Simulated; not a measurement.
Consider AlN in the zinc blende structure (space group F-43m, No. 216; a = 4.378 Å). Axes: x, y, z lie along the cube axes.

Computed with PBEsol, scalar-relativistic without spin-orbit coupling.

Base values:

- Band gap = 3.19 eV

Perturbation: tensile biaxial strain of 0.83 % in the plane normal to [111], as in epitaxy on a mismatched substrate; the out-of-plane cell vector and the atoms relax.

How does this affect the ratio −ε⊥/ε∥?

The ratio −ε⊥/ε∥ comes out as 0.37.

How does this affect the band gap?

The band gap drops by 0.07 eV (3.19 eV → 3.12 eV).

No phonon test of stability was made. This is not the structure that AlN has at room temperature and ambient pressure.
